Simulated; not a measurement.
**The (111) surface of fcc Al, one row in 2 of the top plane missing (bottom of the slab: a bare face, its two planes held)**

The numbers are results of PBE (plane waves to 420 eV, PAW), not measurements.

Slab: 11 atoms, 11.7 Å thick at the start with caps and adatoms (thin: gaps and levels are the slab's own); k 15x8x1, smearing 0.1 eV, dipole-corrected; 4 atoms held, the rest relaxed; no symmetry held; no spin, no spin-orbit, no U. It is one candidate, not shown to be the stable structure of the face.

```
Quantity                                              Result
-----------------------------  -----------------------------
work function of the top face                        4.17 eV
energy released by relaxation                       0.047 eV
cost                           around 5 core-minutes (rough)
```
